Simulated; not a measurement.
Start from Y in the hcp (Mg type) structure (space group P6_3/mmc, No. 194; a = 3.594 Å, c = 5.610 Å; relaxed with 0.1 eV smearing).

Structures relaxed with PBEsol (PAW, no SOC).

Base:

Simulated powder pattern, Cu Kα1, λ = 1.54056 Å (kinematic, ideal powder, no thermal factors, no anomalous dispersion; the 10 strongest lines at most, above 2 %, up to 2θ = 90°):

```tsv
2θ (°)	I/Imax (%)	hkl
28.65	24	(100)
31.88	24	(002)
32.88	100	(101)
43.39	15	(102)
50.76	19	(110)
57.44	20	(103)
61.20	22	(112)
61.81	16	(201)
83.97	14	(211)
88.32	8.2	(114)
```

The change: the cell is scaled by 0.9900 in all directions; the atoms relax in the strained cell.

Problem. How do the reflections move or split?

Solution. 
Simulated powder pattern, Cu Kα1, λ = 1.54056 Å (kinematic, ideal powder, no thermal factors, no anomalous dispersion; the 10 strongest lines at most, above 2 %, up to 2θ = 90°):

```
2θ (°)  d (Å)  I/Imax (%)    hkl
------  -----  ----------  -----
28.95   3.082          24  (100)
32.21   2.777          24  (002)
33.22   2.695         100  (101)
43.85   2.063          15  (102)
51.31   1.779          19  (110)
58.08   1.587          20  (103)
61.89   1.498          22  (112)
62.50   1.485          16  (201)
85.02   1.140          14  (211)
89.45   1.095         8.2  (114)
```

The indices refer to the base's conventional cell; one index is shown for lines that coincide.

Stability against distortions was not tested. All final runs are without spin polarisation.
